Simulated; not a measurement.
Starting geometry of a relaxation of a model of amorphous Ga$_{24}$O$_{39}$Sc$_{2}$, as a machine-learned potential (CHGNet) left it. It is a model cell: composition and starting density were chosen by hand, and all elements were melted together.

```xyz
65
Lattice="9.3242 0.0000 0.0000 0.0000 9.3242 0.0000 0.0000 0.0000 9.3242" Properties=species:S:1:pos:R:3 pbc="T T T"
Ga     2.6289     8.7208     0.3001
Ga     7.5513     4.6357     0.7569
Ga     0.8222     4.8492     2.7776
Ga     4.3770     7.0822     4.2640
Ga     0.0580     0.4474     2.2266
Ga     1.2444     5.7770     5.9320
Ga     7.2702     2.0918     4.3221
Ga     1.1589     8.5001     7.3204
Ga     5.5933     9.2082     6.2223
Ga     1.2057     2.4912     4.5509
Ga     7.1054     6.1387     6.4507
Ga     8.0275     0.8644     8.3447
Ga     7.3986     6.7466     2.8067
Ga     4.2733     3.3938     1.1241
Ga     5.8099     2.9577     6.8001
Ga     5.9810     7.7002     9.1612
Ga     4.0723     3.8702     4.4913
Ga     3.8084     6.2271     1.7074
Ga     1.2007     5.7364     9.0694
Ga     1.0632     2.6967     0.6708
Ga     4.1246     5.1767     7.5427
Ga     8.9912     3.4244     6.8152
Ga     2.9884     2.0337     7.4840
Ga     6.2926     1.4402     1.4231
O      8.7185     3.0294     4.9600
O      4.5461     1.5514     1.9708
O      3.0701     2.2516     4.3597
O      7.6771     1.4578     2.6302
O      7.5590     2.4868     7.5321
O      1.2917     2.4932     6.6396
O      4.1499     5.6452     5.3922
O      5.8431     3.1246     4.8869
O      1.8430     5.6746     1.4650
O      3.1228     7.5555     2.9720
O      7.1534     6.4666     0.5722
O      1.5322     4.6900     4.4976
O      1.1415     7.6241     8.9826
O      7.0488     0.4526     5.1865
O      2.5758     0.2145     7.8932
O      0.9843     3.0141     2.4807
O      6.6828     0.1373     0.1211
O      5.0058     1.2878     7.2737
O      9.2330     1.2471     0.4022
O      2.7856     2.7333     9.3003
O      8.7953     9.1485     7.0571
O      6.1105     7.6551     7.2614
O      1.9643     0.3740     1.6832
O      4.2776     5.0966     0.1392
O      8.8810     5.3195     6.7803
O      0.8387     0.6516     4.0387
O      5.5730     6.7828     2.8188
O      3.9209     3.4878     6.7448
O      8.6658     8.1315     2.8198
O      7.5298     6.8918     4.8453
O      6.0804     4.8553     7.2844
O      6.2797     3.2535     0.7857
O      4.1944     7.7405     0.3945
O      9.3138     4.1936     9.2376
O      4.0506     4.4473     2.6753
O      2.2326     5.5517     7.5187
O      4.3327     8.8128     4.9459
O      1.1526     7.5921     5.7101
O      8.2973     5.1015     2.4813
Sc     3.2052     0.4499     3.3315
Sc     8.7398     8.5933     4.8952
```

Calculation: PBE, scalar-relativistic without spin-orbit coupling (plane waves to 420 eV, PAW). Sampling: the zone centre alone; Fermi-Dirac width 0.02 eV; no spin polarisation. The cell may change its shape at fixed volume.

Neighbours within Ga-Ga 2.68 Å, Ga-O 2.36 Å, Ga-Sc 3.05 Å, O-O 1.58 Å, O-Sc 2.60 Å, Sc-Sc 3.41 Å count as bonded. Two cations that share two anions don't count as bonded, nor two that share one unless they lie closer than Ga-Ga 2.61 Å, Ga-Sc 2.96 Å, Sc-Sc 3.32 Å.

### Question
What does the relaxation do?

### Answer
The energy falls by 6 meV/atom in 21 steps, and the largest force component goes from 0.29 to 0.026 eV/Å. The run converged. Stress components of up to 1.1 GPa stay. Mean coordination at one set of cut-offs (metal atoms count anions alone where O, N, F or Cl are present): Ga 4.46 to 4.42, O 3.05 to 3.03, Sc 6.00 to 6.00.

### Question
Which 6 atoms move most, and how (Å, apart from the cell's own change and a common shift)?

### Answer

```json
[
 {"atom": "Ga6", "dx": "0.77", "dy": "0.19", "dz": "-0.30"},
 {"atom": "O35", "dx": "0.01", "dy": "-0.15", "dz": "-0.75"},
 {"atom": "Ga11", "dx": "0.16", "dy": "0.09", "dz": "0.50"},
 {"atom": "Ga13", "dx": "0.13", "dy": "-0.06", "dz": "0.48"},
 {"atom": "O49", "dx": "0.15", "dy": "0.12", "dz": "0.35"},
 {"atom": "Ga19", "dx": "-0.24", "dy": "-0.03", "dz": "-0.28"}
]
```
